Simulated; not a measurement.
**What uniaxial strain ε_zz = +1.00 % does to TlBr**

Consider TlBr in the CsCl type structure (space group Pm-3m, No. 221; a = 4.0532 Å). Axes: x, y, z lie along the cube axes.

The change: the cell is stretched by 1.00 % along z with no lateral relaxation; the atoms relax in the strained cell.

Calculations: PBE (plane waves to 420 eV, PAW, spin-orbit coupling left out). Settings: 8×8×8 k-points, 0.05 eV Fermi–Dirac smearing.

```json
[
 {"quantity": "space group", "base": "Pm-3m (No. 221)", "changed": "P4/mmm (No. 123)", "shift": "–"},
 {"quantity": "shortest interatomic distance", "base": "3.510 Å", "changed": "3.522 Å", "shift": "+0.012 Å"},
 {"quantity": "energy relative to the base (free energy F)", "base": "0 meV/atom", "changed": "+0.4 meV/atom", "shift": "+0.4 meV/atom"},
 {"quantity": "pressure (mean of the normal stresses, compression positive)", "base": "-0.01 GPa", "changed": "-0.20 GPa", "shift": "-0.19 GPa"},
 {"quantity": "band gap", "base": "1.99 eV", "changed": "1.98 eV", "shift": "-0.01 eV"},
 {"quantity": "gap character", "base": "–", "changed": "indirect, Z → X", "shift": "–"},
 {"quantity": "smallest direct gap", "base": "1.99 eV", "changed": "2.01 eV", "shift": "+0.014 eV"},
 {"quantity": "electron mass", "base": "0.18 mₑ along k, 0.24 mₑ across (at X)", "changed": "0.18 mₑ along k, 0.24 mₑ across (at X)", "shift": "–"},
 {"quantity": "hole mass", "base": "0.31 mₑ along k, 0.52 mₑ across (at X)", "changed": "0.32 mₑ along k, 0.53 mₑ across (at X)", "shift": "–"},
 {"quantity": "valley order (the lowest conduction-band minima on the path, energy above the VBM, named in the base's zone)", "base": "X along ⟨100⟩ 1.99 eV; R along ⟨111⟩ 2.35 eV", "changed": "X along [010] 1.98 eV; X along [001] 2.04 eV; R along [111] 2.35 eV", "shift": "–"},
 {"quantity": "stress (xx, yy, zz, yz, xz, xy; compression positive)", "base": "–", "changed": "(-0.12, -0.12, -0.36, 0.00, 0.00, 0.00) GPa", "shift": "–"}
]
```

Spin-orbit coupling, missing from the scalar runs, can matter with Tl. Effective masses come from finite differences of ±0.01 Å⁻¹. Along k means along the line from Γ to the band edge. Stability against distortions was not tested. k-point labels follow each cell's own Brillouin zone.

The program is a first-principles code.
